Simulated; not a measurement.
## ZnSnP2 (I-42d, No. 122, 8 atoms in the cell; start mp-4175)

The numbers are results of LDA (plane waves, PAW), not measurements.

Settings: plane-wave cutoff 500 eV, 10×10×10 k mesh, gaussian smearing 0.02 eV, scalar-relativistic PAW data made under PBE.

Cell (relaxed at this level):

SnZnP2 has the tetragonal space group I-42d (No. 122), the chalcopyrite structure, Pearson symbol tI16. Cell: a = 5.5708 Å, b = 5.5708 Å, c = 11.1843 Å, α = 90.00°, β = 90.00°, γ = 90.00°. Zn on 4a sees 4 P at 2.335 Å (tetrahedral). Sn on 4b sees 4 P at 2.502 Å (tetrahedral). P on 8d is surrounded by 2 Zn at 2.335 Å and 2 Sn at 2.502 Å (tetrahedral). (Neighbours: up to the widest gap in distance over summed covalent radii, below 1.35, at either atom; cation-cation and far metal-metal contacts left out.)
(The calculation used a cell of 8 atoms; values per cell refer to that cell.)

```yaml
band_gap: 0.81 eV (on the SCF k mesh)
```

Note: the relaxation could not lower the start's symmetry, so the cell can be a saddle point above a distorted one.

Spin–orbit coupling is not included.

A start named mp-… is a Materials Project structure, which need not be a measured phase.

The program is a first-principles code.
